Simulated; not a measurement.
Response to strain in Ta

The parent structure is Ta in the bcc (W type) structure (space group Im-3m, No. 229; a = 3.320 Å; relaxed with 0.1 eV smearing). Axes: x, y, z lie along the cube axes.

Strains are applied to the cell and any free atomic positions relax; under biaxial strain the out-of-plane vector relaxes too.

All numbers come from PBE, no spin-orbit coupling.

Notes on the quantities. energy relative to the base: free energy F.

```tsv
biaxial strain, plane normal [001], relaxed out of plane (%)	energy relative to the base (meV/atom)
0	0.0
0.5	?
1	2.5
1.5	5.6
2	9.7
2.5	14.8
3	20.7
```

### Question
Fit ΔE = Aε² + Bε³ (ε in %) to the rows shown and predict the withheld row.

### Answer
Least squares on the printed values gives A = 2.67 and B = -0.12 meV/atom (largest residual 0.0 meV/atom); this predicts 0.7 meV/atom, and the run gives 0.6 meV/atom, in agreement.

No phonon test of stability was made. The final runs are not spin-polarised.
